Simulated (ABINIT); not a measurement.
Worked example: self-consistent single point of AgAu3 (I4mm, 4 atoms in the cell) in ABINIT.

Level of theory: PBEsol, PAW (JTH v2.0 PBE PAW, files made for PBE) (plane waves; ABINIT).

The change in words: lattice scaled by 0.98; ngkpt: 5 5 5 → 6 6 6. Reference geometry:
```
CELL_PARAMETERS angstrom
     -2.04632     2.04632     4.14193
      2.04632    -2.04632     4.14193
      2.04632     2.04632    -4.14193
ATOMIC_POSITIONS crystal
  Ag 0.00604 0.00604 0.00000
  Au 0.75000 0.25000 0.50000
  Au 0.25000 0.75000 0.50000
  Au 0.50000 0.50000 0.00000
```

Reference input (self-consistent single point, DFT, PBEsol, plane waves, PAW (JTH v2.0 PBE PAW, files made for PBE)): pseudos = [Ag.GGA_PBE-JTH.xml, Au.GGA_PBE-JTH.xml]; ecut = 26 Ha; pawecutdg = 52 Ha; pawxcdev = 0; ixc = -116133; occopt = 3; tsmear = 0.00367493 Ha; ngkpt = 5 5 5; nshiftk = 1; shiftk = 0 0 0; potentials = JTH v2.0 PBE PAW; nband = 29. This run's input differs from it in these lines:

```diff
@@ -3,7 +3,7 @@
 pseudos "Ag.GGA_PBE-JTH.xml, Au.GGA_PBE-JTH.xml"
-acell 5.0527691747 5.0527691747 5.0527691747 Angstrom
+acell 4.9517138687 4.9517138687 4.9517138687 Angstrom
 rprim
-        -0.4049903982    0.4049903982    0.8197350516
-         0.4049903982   -0.4049903982    0.8197350516
-         0.4049903982    0.4049903982   -0.8197350516
+        -0.4049904847    0.4049904847    0.8197349660
+         0.4049904847   -0.4049904847    0.8197349660
+         0.4049904847    0.4049904847   -0.8197349660
 natom 4
@@ -25,3 +25,3 @@
 kptopt 1
-ngkpt 5 5 5
+ngkpt 6 6 6
 nshiftk 1
```

Log, with long lists cut:

```
--- !BeginCycle
solver: {iscf: 17, nstep: 60, nline: 4, wfoptalg: 10, }
tolerances: {tolvrs: 1.00E-12, }
...

     iter   Etot(hartree)      deltaE(h)  residm     nres2
 ETOT  1  -140.41990781529    -1.404E+02 2.208E-01 8.512E+01
 ETOT  2  -141.00603623806    -5.861E-01 6.544E-02 7.835E+01
 ETOT  3  -140.83355794923     1.725E-01 1.099E-02 2.241E+01
 ETOT  4  -140.83674005242    -3.182E-03 4.906E-03 1.188E+00
 ETOT  5  -140.83554173932     1.198E-03 2.893E-03 3.230E-01
   [... 28 lines left out ...]
 ETOT 34  -140.83687665401    -5.116E-13 7.560E-06 5.386E-12
 ETOT 35  -140.83687665401     1.080E-12 7.467E-06 2.291E-11
 ETOT 36  -140.83687665401    -6.537E-13 7.447E-06 1.778E-12
 ETOT 37  -140.83687665401     9.095E-13 7.368E-06 2.401E-13
 At SCF step   37       nres2   =  2.40E-13 < tolvrs=  1.00E-12 =>converged.

 Cartesian components of stress tensor (hartree/bohr^3)
  sigma(1 1)= -2.33643973E-04  sigma(3 2)=  0.00000000E+00
  sigma(2 2)= -2.33643973E-04  sigma(3 1)=  0.00000000E+00
  sigma(3 3)= -2.25174026E-04  sigma(2 1)=  0.00000000E+00

 ----iterations are completed or convergence reached----

 reduced coordinates (array xred) for    4 atoms
       0.006036000000      0.006036000000      0.000000000000
       0.750000000000      0.250000000000      0.500000000000
       0.250000000000      0.750000000000      0.500000000000
       0.500000000000      0.500000000000      0.000000000000
 cartesian forces (eV/Angstrom) at end:
    1     -0.00000000000000     0.00000000000000    -0.36485566806621
   [... lines left out ...]
 Fermi (or HOMO) energy (hartree) =   0.26235   Average Vxc (hartree)=  -0.45203
 Fermi (or HOMO) energy (eV) =   7.13881   Average Vxc (eV)= -12.30027
   [... lines left out ...]
'-kT*entropy'       : -1.24187304127174E-03
total_energy        : -1.40836876946340E+02
total_energy_eV     : -3.83236632023045E+03
...

-Cartesian components of stress tensor (GPa)         [Pressure=  6.7910E+00 GPa]
- sigma(1 1)= -6.87404187E+00  sigma(3 2)=  0.00000000E+00
- sigma(2 2)= -6.87404187E+00  sigma(3 1)=  0.00000000E+00
- sigma(3 3)= -6.62484746E+00  sigma(2 1)=  0.00000000E+00

 Calculation completed.
```

The run converged in 37 iterations. Against the reference run the free energy goes down by 3.0 meV/atom, the pressure goes from -3.01 to 6.79 GPa and the largest force goes from 0.246 to 0.365 eV/Å. These differences mix the compression with the change of k-mesh. The fall in energy is no sign that the smaller cell is more stable: the pressures point to a rise on compression, so the k-mesh error of this metal is as large as the energy difference.

The starting cell comes from a database of computed structures (which also holds hypothetical and non-ambient phases and stackings), without a prior relaxation at this level. Its lattice was rescaled by up to half a per cent. One atom was moved a little off its site on purpose. For this run, on top of that: lattice scaled by 0.98. The potentials were made for another functional than the one used. With a pressure of about 7 GPa the cell is away from its equilibrium volume at this level.

Cost on one core of a shared machine: roughly 10 min.
